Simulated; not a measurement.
The reference is ZrSiO₄ (space group I4_1/amd, No. 141; a = 6.624 Å, c = 5.989 Å).

Structures relaxed with the program, r2SCAN, PAW, cutoff 500 eV, spin-orbit coupling left out.

Base:

Simulated powder pattern, Cu Kα1, λ = 1.54056 Å (kinematic, ideal powder, no thermal factors, no anomalous dispersion; the 14 strongest lines at most, above 2 %, up to 2θ = 90°):

```
2θ (°)  I/Imax (%)    hkl
------  ----------  -----
19.97           42  (101)
26.90          100  (200)
35.56           58  (112)
38.41           13  (220)
43.66           21  (301)
47.53           14  (103)
52.03           15  (321)
53.33           56  (312)
55.44           16  (400)
62.67           10  (420)
67.62           18  (332)
68.75           11  (204)
75.27          9.5  (224)
80.54           10  (512)
```

It is then changed as follows: full substitution Si → Pt, then cell and atoms are relaxed.

Problem. Where do the lines fall after the change?

Solution. 
Simulated powder pattern, Cu Kα1, λ = 1.54056 Å (kinematic, ideal powder, no thermal factors, no anomalous dispersion; the 14 strongest lines at most, above 2 %, up to 2θ = 90°):

| 2θ (°) | I/Imax (%) | hkl |
|---|---|---|
| 18.61 | 20 | (101) |
| 26.83 | 100 | (200) |
| 32.36 | 91 | (112) |
| 32.85 | 24 | (211) |
| 38.30 | 27 | (220) |
| 50.99 | 70 | (312) |
| 55.28 | 14 | (400) |
| 60.89 | 20 | (204) |
| 62.49 | 15 | (420) |
| 65.53 | 20 | (332) |
| 67.74 | 12 | (224) |
| 78.52 | 15 | (512) |
| 80.58 | 9.3 | (404) |
| 86.79 | 13 | (424) |

The indices refer to each structure's own conventional cell; one index is shown for lines that coincide.

No phonon test of stability was made. As relaxed here, ZrPtO4 is a hypothetical phase, not in the database extracts checked.
